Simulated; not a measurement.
A structure of hexagonal WC (0 0 1) on rock-salt MgO (1 1 1) (film strained to the substrate, started from cuts of the bulks and a machine-learned relaxation; slabs Mg5O6 and W4C3, which can lie off the formulas) off equilibrium:

```yaml
crystal:
  lattice:
    - [3.00776, 0.00000, 0.02093]
    - [1.50388, 2.60480, 0.00072]
    - [-1.70714, -0.74412, 24.44049]
  atoms:
    - { symbol: Mg, position: [0.72475, 0.12262, 0.08701] }
    - { symbol: Mg, position: [0.08087, 0.51316, 0.18850] }
    - { symbol: Mg, position: [0.44225, 0.88889, 0.28913] }
    - { symbol: Mg, position: [0.81413, 0.24625, 0.38981] }
    - { symbol: Mg, position: [0.20054, 0.58628, 0.49127] }
    - { symbol: O, position: [0.04641, 0.43424, 0.04336] }
    - { symbol: O, position: [0.40196, 0.82141, 0.13957] }
    - { symbol: O, position: [0.76083, 0.20251, 0.23919] }
    - { symbol: O, position: [0.12662, 0.56960, 0.33909] }
    - { symbol: O, position: [0.50389, 0.92011, 0.43873] }
    - { symbol: O, position: [0.88658, 0.26115, 0.53489] }
    - { symbol: W, position: [0.93457, 0.26218, 0.61610] }
    - { symbol: W, position: [0.98691, 0.27466, 0.73222] }
    - { symbol: C, position: [0.62790, 0.93678, 0.67257] }
    - { symbol: W, position: [0.01307, 0.31772, 0.84609] }
    - { symbol: C, position: [0.67601, 0.95050, 0.78897] }
    - { symbol: W, position: [0.02507, 0.38682, 0.96217] }
    - { symbol: C, position: [0.67758, 0.02568, 0.90571] }
```

Calculation: PBE (plane waves to 420 eV, PAW). Scalar-relativistic, without spin–orbit coupling; the runs are not spin-polarised. Its k-point mesh 12×12×1, Fermi–Dirac width 0.05 eV.

**Question.** What forces act on the atoms (eV/Å, in the order given), and what is the pressure?

**Answer.** 
| atom | Fx | Fy | Fz |
|---|---|---|---|
| Mg1 | -0.012 | -0.009 | 0.773 |
| Mg2 | -0.011 | -0.038 | 0.305 |
| Mg3 | 0.002 | -0.051 | 0.006 |
| Mg4 | 0.021 | -0.038 | -0.318 |
| Mg5 | 0.007 | 0.020 | -0.773 |
| O6 | -0.019 | 0.044 | -1.577 |
| O7 | 0.002 | -0.016 | -0.626 |
| O8 | 0.003 | -0.037 | -0.139 |
| O9 | 0.010 | -0.049 | 0.143 |
| O10 | 0.000 | -0.034 | 0.619 |
| O11 | 0.006 | 0.008 | 1.614 |
| W12 | -0.021 | -0.098 | -1.336 |
| W13 | -0.034 | 0.142 | -0.720 |
| C14 | -0.064 | -0.032 | 0.396 |
| W15 | -0.073 | 0.115 | 0.628 |
| C16 | -0.085 | 0.341 | 0.063 |
| W17 | 0.107 | -0.149 | 1.337 |
| C18 | 0.162 | -0.118 | -0.394 |

Pressure: -6.45 GPa.
